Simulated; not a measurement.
A geometry from early in the relaxation of a constructed model of the (111) surface of fcc Pt, a layer of V in place of the third plane (bottom of the slab: a bare face, its two planes held).

```
CELL_PARAMETERS angstrom
      2.80721     0.00000     0.00000
     -1.40361     2.43112     0.00000
      0.00000     0.00000    28.00000
ATOMIC_POSITIONS crystal
  Pt 0.33333 0.66667 0.29171
  Pt 0.66667 0.33333 0.37357
  Pt 0.00000 0.00000 0.45543
  V  0.33333 0.66667 0.54093
  Pt 0.66667 0.33333 0.62643
  Pt 0.00000 0.00000 0.70829
```

Set-up: 6 atoms, 11.7 Å thick at the start; mesh 15x15x1; 0.1 eV smearing; dipole correction on; one frame; symmetry of the start imposed; spin-polarised, no spin-orbit, no U.

Which of the free atoms feel forces over three tenths of the largest in PBE run with an electronic-structure code, and what are they? Held atoms (counted from 1): 1, 2.



```tsv
atom	Fx (eV/Å)	Fy	Fz
Pt5	0.00	0.00	-2.21
Pt3	0.00	0.00	1.81
```
